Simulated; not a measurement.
The starting structures come from a database of crystals and need not be the phases stable at ambient conditions.

By PBEsol, the system below comes out a metal.

Crystal: Sn₂Pt (Fm-3m, not sure to be the ambient phase, 3 atoms a cell, 22.7 Å³ an atom); planes in its conventional cell.

Level of theory: PBEsol (plane waves, PAW).

G/A = (e²/h) × open channels of both spins per area, as a mean over 0.1 eV about the Fermi level, without spin-orbit coupling, for the cells as given.

| plane | area (Å²) | G/A (10¹⁵ S/m²) |
|---|---|---|
| (110) | 29.7 | 0.55 |
| (001) | 21.0 | (withheld) |
| (111) | 18.2 | (withheld) |

Question: Fill in the missing entries.

Answer: 
- (001), G/A (10¹⁵ S/m²): 0.51
- (111), G/A (10¹⁵ S/m²): 0.58
